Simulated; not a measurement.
Starting geometry of a relaxation of a model of amorphous Si₁₆Al₈O₄₄, as a machine-learned potential (CHGNet) left it. It is a model cell: composition and starting density were chosen by hand, and all elements were melted together.

```yaml
crystal:
  lattice:
    - [9.40837, 0.00000, 0.00000]
    - [0.00000, 9.40837, 0.00000]
    - [0.00000, 0.00000, 9.40837]
  atoms:
    - { symbol: Si, position: [0.89099, 0.35754, 0.05883] }
    - { symbol: Si, position: [0.57309, 0.98650, 0.31587] }
    - { symbol: Si, position: [0.39330, 0.46590, 0.23005] }
    - { symbol: Si, position: [0.12104, 0.79819, 0.40280] }
    - { symbol: Si, position: [0.38218, 0.17793, 0.10926] }
    - { symbol: Si, position: [0.86247, 0.31094, 0.61943] }
    - { symbol: Si, position: [0.79662, 0.55254, 0.81536] }
    - { symbol: Si, position: [0.54611, 0.04801, 0.87734] }
    - { symbol: Si, position: [0.50705, 0.71086, 0.91484] }
    - { symbol: Si, position: [0.15956, 0.34953, 0.74839] }
    - { symbol: Si, position: [0.63714, 0.72596, 0.62973] }
    - { symbol: Si, position: [0.37312, 0.88709, 0.56364] }
    - { symbol: Si, position: [0.07110, 0.88159, 0.09206] }
    - { symbol: Si, position: [0.34562, 0.30606, 0.49983] }
    - { symbol: Si, position: [0.82378, 0.21605, 0.32879] }
    - { symbol: Si, position: [0.99055, 0.59758, 0.20749] }
    - { symbol: Al, position: [0.87728, 0.06426, 0.93151] }
    - { symbol: Al, position: [0.92362, 0.83976, 0.67862] }
    - { symbol: Al, position: [0.65172, 0.66557, 0.21323] }
    - { symbol: Al, position: [0.66198, 0.05761, 0.58602] }
    - { symbol: Al, position: [0.15257, 0.11445, 0.31989] }
    - { symbol: Al, position: [0.62853, 0.44894, 0.45524] }
    - { symbol: Al, position: [0.17372, 0.01377, 0.82011] }
    - { symbol: Al, position: [0.21737, 0.59221, 0.97789] }
    - { symbol: O, position: [0.52185, 0.30580, 0.50283] }
    - { symbol: O, position: [0.73573, 0.87237, 0.62638] }
    - { symbol: O, position: [0.11768, 0.91624, 0.26491] }
    - { symbol: O, position: [0.26880, 0.94223, 0.68105] }
    - { symbol: O, position: [0.76253, 0.41634, 0.71346] }
    - { symbol: O, position: [0.06089, 0.70084, 0.07513] }
    - { symbol: O, position: [0.44864, 0.33621, 0.12943] }
    - { symbol: O, position: [0.53304, 0.08348, 0.71157] }
    - { symbol: O, position: [0.17412, 0.19291, 0.80697] }
    - { symbol: O, position: [0.29710, 0.57347, 0.14319] }
    - { symbol: O, position: [0.35137, 0.66251, 0.87329] }
    - { symbol: O, position: [0.28887, 0.80758, 0.43584] }
    - { symbol: O, position: [0.69120, 0.61005, 0.52128] }
    - { symbol: O, position: [0.62637, 0.83507, 0.27466] }
    - { symbol: O, position: [0.90499, 0.66975, 0.75630] }
    - { symbol: O, position: [0.01422, 0.85348, 0.52067] }
    - { symbol: O, position: [0.70829, 0.08916, 0.37857] }
    - { symbol: O, position: [0.63886, 0.64623, 0.79424] }
    - { symbol: O, position: [0.94238, 0.23673, 0.95436] }
    - { symbol: O, position: [0.29702, 0.38327, 0.64651] }
    - { symbol: O, position: [0.41094, 0.12908, 0.94801] }
    - { symbol: O, position: [0.22011, 0.16996, 0.15968] }
    - { symbol: O, position: [0.91894, 0.95380, 0.07753] }
    - { symbol: O, position: [0.01692, 0.43548, 0.15407] }
    - { symbol: O, position: [0.81767, 0.14836, 0.63607] }
    - { symbol: O, position: [0.97914, 0.16152, 0.35273] }
    - { symbol: O, position: [0.57392, 0.64223, 0.05213] }
    - { symbol: O, position: [0.50064, 0.98158, 0.47687] }
    - { symbol: O, position: [0.08096, 0.64060, 0.34769] }
    - { symbol: O, position: [0.30421, 0.41216, 0.36716] }
    - { symbol: O, position: [0.02447, 0.35683, 0.63241] }
    - { symbol: O, position: [0.98107, 0.96910, 0.79907] }
    - { symbol: O, position: [0.13761, 0.46857, 0.86972] }
    - { symbol: O, position: [0.52997, 0.87839, 0.90748] }
    - { symbol: O, position: [0.81419, 0.49138, 0.97423] }
    - { symbol: O, position: [0.78006, 0.28990, 0.18021] }
    - { symbol: O, position: [0.26670, 0.15535, 0.46131] }
    - { symbol: O, position: [0.79996, 0.35023, 0.44865] }
    - { symbol: O, position: [0.19408, 0.92207, 0.98330] }
    - { symbol: O, position: [0.69791, 0.09301, 0.93652] }
    - { symbol: O, position: [0.54682, 0.52828, 0.30162] }
    - { symbol: O, position: [0.47799, 0.06893, 0.20620] }
    - { symbol: O, position: [0.47222, 0.75986, 0.62628] }
    - { symbol: O, position: [0.82787, 0.62805, 0.23602] }
```

Level of theory: PBE, scalar-relativistic without spin-orbit coupling (plane waves to 420 eV, PAW). Sampling: the zone centre alone; Fermi-Dirac width 0.02 eV; no spin polarisation. The cell is held.

Neighbours within Si-Si 2.60 Å, Si-Al 2.55 Å, Si-O 1.96 Å, Al-Al 2.66 Å, Al-O 2.20 Å, O-O 1.58 Å count as bonded. Two cations that share two anions don't count as bonded, nor two that share one unless they lie closer than Si-Si 2.38 Å, Si-Al 2.48 Å, Al-Al 2.59 Å.

Question: What does the relaxation do?

Answer: The energy falls by 1 meV/atom in 13 steps, and the largest force component goes from 0.26 to 0.011 eV/Å. Self-consistency was reached. Stress components of up to 6.9 GPa stay. Mean coordination at one set of cut-offs (metal atoms count anions alone where O, N, F or Cl are present): Si 4.00 to 4.00, Al 4.12 to 4.12, O 2.20 to 2.20.

Question: Which 6 atoms move most, and how (Å, apart from the cell's own change and a common shift)?

Answer: 
```csv
atom,dx,dy,dz
O58,-0.19,0.05,-0.34
O32,0.15,0.28,0.06
O51,0.04,0.32,0.00
O64,-0.01,-0.26,0.18
O31,0.06,-0.14,0.24
O66,-0.17,-0.22,0.03
```
